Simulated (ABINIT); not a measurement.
## Worked example: self-consistent single point of Ge₃Rh (I4/mmm, 4 atoms in the cell) in ABINIT

Computed with LDA (PW92), norm-conserving pseudopotentials (PseudoDojo nc-sr-04 LDA standard) (plane waves; ABINIT).

The input file:

```
# Ge3Rh, PseudoDojo nc-sr-04 LDA standard
pp_dirpath "./"
pseudos "Ge.upf, Rh.upf"
acell 4.7938071307 4.7938071307 4.7938071307 Angstrom
rprim
        -0.4427712551    0.4427712551    0.7796840586
         0.4427712551   -0.4427712551    0.7796840586
         0.4427712551    0.4427712551   -0.7796840586
natom 4
ntypat 2
znucl 32 45
typat 1 1 1 2
xcart
        -0.0000000000    4.0110570831    3.5315721492
         4.0110570831   -0.0000000000    3.5315721492
        -0.0000000000   -0.0000000000    7.0631442983
         0.0000000000    0.0000000000    0.0000000000
ecut 44
ixc 7
occopt 7
tsmear 0.00183747
nband 39
kptopt 1
ngkpt 8 8 8
nshiftk 1
shiftk 0 0 0
nstep 60
tolvrs 1.0e-10
prtwf 0
prtden 0
enunit 1
```

Output (repeated stretches shortened):

```
 Symmetries : space group I4/m m m (#139); Bravais tI (body-center tetrag.)

 -outvars: echo values of preprocessed input variables --------
            acell      9.0589826109E+00  9.0589826109E+00  9.0589826109E+00 Bohr
             ecut      4.40000000E+01 Hartree
           enunit           1
              ixc           7
         kptrlatt        8    0    0      0    8    0      0    0    8
          kptrlen      6.41769136E+01
            natom           4
            nband          39
            ngfft          60      60      60
             nkpt          59
            nstep          60
             nsym          16
           ntypat           2
           occopt           7
            rprim     -4.4277125510E-01  4.4277125510E-01  7.7968405860E-01
                       4.4277125510E-01 -4.4277125510E-01  7.7968405860E-01
                       4.4277125510E-01  4.4277125510E-01 -7.7968405860E-01
          spgroup         139
           tolvrs      1.00000000E-10
           tsmear      1.83747000E-03 Hartree
            typat      1  1  1  2
             xred      7.5000000000E-01  2.5000000000E-01  5.0000000000E-01
                       2.5000000000E-01  7.5000000000E-01  5.0000000000E-01
                       5.0000000000E-01  5.0000000000E-01  0.0000000000E+00
                       0.0000000000E+00  0.0000000000E+00  0.0000000000E+00
            znucl       32.00000   45.00000

== DATASET  1 ==================================================================

 Exchange-correlation functional for the present dataset will be:
  LDA: Perdew-Wang 92 LSD fit to Ceperley-Alder data - ixc=7
 Citation for XC functional:
  J.P.Perdew and Y.Wang, PRB 45, 13244 (1992)

 Real(R)+Recip(G) space primitive vectors, cartesian coordinates (Bohr,Bohr^-1):
 R(1)= -4.0110571  4.0110571  7.0631443  G(1)=  0.0000000  0.1246554  0.0707900
 R(2)=  4.0110571 -4.0110571  7.0631443  G(2)=  0.1246554  0.0000000  0.0707900
 R(3)=  4.0110571  4.0110571 -7.0631443  G(3)=  0.1246554  0.1246554  0.0000000
 Unit cell volume ucvol=  4.5454382E+02 bohr^3
 Angles (23,13,12)=  1.27438336E+02  1.27438336E+02  7.75366856E+01 degrees

 getcut: wavevector=  0.0000  0.0000  0.0000  ngfft=  60  60  60
         ecut(hartree)=     44.000   => boxcut(ratio)=   2.21839

12 -1012 2 -1 1524                            pspcod,pspxc,lmax,lloc,mmax
     nproj     2     2     2

12 -1012 2 -1 1530                            pspcod,pspxc,lmax,lloc,mmax
     nproj     2     2     2

   6.63626860E+03                                ecore*ucvol(ha*bohr**3)

_setup2: Arith. and geom. avg. npw (full set) are    6336.611    6336.600

--- !BeginCycle
solver: {iscf: 7, nstep: 60, nline: 4, wfoptalg: 0, }
tolerances: {tolvrs: 1.00E-10, }
...

     iter   Etot(hartree)      deltaE(h)  residm     vres2
 ETOT  1  -383.24382220353    -3.832E+02 6.652E-01 6.782E+02
 ETOT  2  -384.43830336866    -1.194E+00 5.248E-02 7.318E+03
 ETOT  3  -384.98394364269    -5.456E-01 2.778E-02 3.581E+02
 ETOT  4  -385.00945791734    -2.551E-02 6.285E-03 9.430E+00
 ETOT  5  -385.01026099871    -8.031E-04 2.965E-03 1.797E-02
 ETOT  6  -385.01025754802     3.451E-06 2.482E-03 7.381E-02
 ETOT  7  -385.01026305771    -5.510E-06 6.807E-04 2.185E-03
 ETOT  8  -385.01026322086    -1.632E-07 7.124E-04 9.069E-05
 ETOT  9  -385.01026322684    -5.979E-09 3.208E-04 5.751E-06
 ETOT 10  -385.01026322733    -4.889E-10 8.819E-04 1.991E-07
 ETOT 11  -385.01026322734    -1.330E-11 3.578E-04 2.769E-10
 ETOT 12  -385.01026322736    -1.171E-11 1.321E-03 3.825E-12

 At SCF step   12       vres2   =  3.83E-12 < tolvrs=  1.00E-10 =>converged.

 Cartesian components of stress tensor (hartree/bohr^3)
  sigma(1 1)=  2.61819362E-04  sigma(3 2)=  0.00000000E+00
  sigma(2 2)=  2.61819362E-04  sigma(3 1)=  0.00000000E+00
  sigma(3 3)=  3.47569693E-04  sigma(2 1)=  0.00000000E+00

 ----iterations are completed or convergence reached----

 reduced coordinates (array xred) for    4 atoms
       0.750000000000      0.250000000000      0.500000000000
       0.250000000000      0.750000000000      0.500000000000
       0.500000000000      0.500000000000      0.000000000000
       0.000000000000      0.000000000000      0.000000000000
 cartesian forces (eV/Angstrom) at end:
    1      0.00000000000000     0.00000000000000    -0.00000000000000
    2     -0.00000000000000    -0.00000000000000    -0.00000000000000
    3     -0.00000000000000     0.00000000000000     0.00000000000000
    4     -0.00000000000000     0.00000000000000     0.00000000000000
 frms,max,avg= 3.7519131E-29 8.0906064E-29   0.000E+00  0.000E+00  0.000E+00 e/A
 length scales=  9.058982610897  9.058982610897  9.058982610897 bohr
              =  4.793807130700  4.793807130700  4.793807130700 angstroms
 Fermi (or HOMO) energy (eV) =   7.88760   Average Vxc (eV)= -12.59681
 Eigenvalues (   eV  ) for nkpt=  59  k points:
 kpt#   1, nband= 39, wtk=  0.00195, kpt=  0.0000  0.0000  0.0000 (reduced coord)
 -69.91890  -37.95986  -37.86975  -37.86975  -16.95184  -16.95184  -16.94001  -16.93116
 -16.92269  -16.84848  -16.84655  -16.81581  -16.81581  -16.79958  -16.77463  -16.76039
 -16.76039  -16.75803  -16.74394   -5.13156    2.82887    3.19662    3.86496    3.86496
   4.21127    5.17820    5.95913    6.68387    7.18380    7.18380    9.19468    9.19468
   9.52557   11.01415   11.84479   11.84479   12.11879   16.67742   17.27226
 prteigrs : prtvol=0 or 1, do not print more k-points.

--- !EnergyTerms
comment             : Components of total free energy in Hartree
kinetic             :  2.39803893867280E+02
hartree             :  8.58116677971044E+01
xc                  : -8.32399874380175E+01
Ewald energy        : -2.60459310842536E+02
psp_core            :  1.45998432896354E+01
local_psp           : -2.49271423154786E+02
non_local_psp       : -1.32254850579352E+02
internal            : -3.85010167060671E+02
'-kT*entropy'       : -9.61666847043316E-05
total_energy        : -3.85010263227356E+02
total_energy_eV     : -1.04766620627192E+04
band_energy         : -2.92435209694097E+01
...

-Cartesian components of stress tensor (GPa)         [Pressure= -8.5439E+00 GPa]
- sigma(1 1)=  7.70299029E+00  sigma(3 2)=  0.00000000E+00
- sigma(2 2)=  7.70299029E+00  sigma(3 1)=  0.00000000E+00
- sigma(3 3)=  1.02258517E+01  sigma(2 1)=  0.00000000E+00

 Calculation completed.
```

The run converged in 12 iterations.

The starting cell comes from a database of computed structures (which also holds hypothetical and non-ambient phases and stackings), without a prior relaxation at this level. Spin polarisation is off. With a pressure of about -9 GPa the cell is away from its equilibrium volume at this level.

Cost on one core of a shared machine: roughly 7 min.
